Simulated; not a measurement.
**Ce, response to strain**

Consider Ce in the fcc (Cu type) structure (space group Fm-3m, No. 225; a = 4.5822 Å). Axes: x, y, z lie along the cube axes.

Strains are applied to the cell and any free atomic positions relax; under biaxial strain the out-of-plane vector relaxes too.

The values are results of PBEsol (PAW, scalar-relativistic without spin-orbit coupling), not measurements.

Notes on the quantities. pressure: mean of the normal stresses, compression positive.

```tsv
case	shortest interatomic distance	pressure	space group
base	324.0 pm	0.0 GPa	Fm-3m (No. 225)
biaxial strain −0.62 %, plane normal [001], relaxed out of plane	322.0 pm	0.2 GPa	I4/mmm (No. 139)
biaxial strain +2.05 %, plane normal [001], relaxed out of plane	324.1 pm	-1.0 GPa	I4/mmm (No. 139)
biaxial strain −1.62 %, plane normal [111], relaxed out of plane	…	…	R-3m (No. 166)
isotropic strain −4.66 %	308.9 pm	9.8 GPa	Fm-3m (No. 225)
isotropic strain −1.95 %	317.7 pm	3.4 GPa	Fm-3m (No. 225)
isotropic strain −0.61 %	322.0 pm	1.0 GPa	Fm-3m (No. 225)
isotropic strain +0.86 %	326.8 pm	-1.2 GPa	Fm-3m (No. 225)
uniaxial strain ε_yy = +1.17 %	324.0 pm	-0.6 GPa	I4/mmm (No. 139)
uniaxial strain ε_yy = +5.59 %	324.0 pm	-2.5 GPa	I4/mmm (No. 139)
```

Fill in the withheld entries from the trend.


- biaxial strain −1.62 %, plane normal [111], relaxed out of plane, shortest interatomic distance: 318.8 pm
- biaxial strain −1.62 %, plane normal [111], relaxed out of plane, pressure: 1.5 GPa

The 4f electrons are in the valence with no U and their state was not checked, so volumes and moments can be off. Without a gap, meshes like the base's 17×17×17 leave anisotropic stresses uncertain by several tenths of a GPa, and small strain energies with them. Stability against distortions was not tested. Seeded moments were not kept for the base. All final runs are without spin polarisation.
